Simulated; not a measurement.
Take Cd in the hcp (Mg type) structure (space group P6_3/mmc, No. 194; a = 2.946 Å, c = 5.603 Å) as the base.

One thing is altered: every Cd is replaced by Hg; the structure is relaxed again.

Levels (PAW): PBEsol (420 eV, no spin-orbit coupling); PBEsol+SOC (420 eV, noncollinear with spin-orbit coupling).

The geometry is relaxed with PBEsol. The Hg cell ends far flatter than that of Cd, at a = 3.473 Å and c = 4.598 Å, still in P6_3/mmc.

| Quantity | Result |
|---|---|
| PBEsol pressure | 0.0 GPa |

With PBEsol+SOC at the same geometry, the pressure goes from zero to -1.5 GPa.

Higher levels are single points at the geometry relaxed with the first level. Differences between runs with and without spin-orbit coupling are approximate. A substituted structure is a hypothetical phase: it was relaxed in the symmetry of its start and not tested for stability.
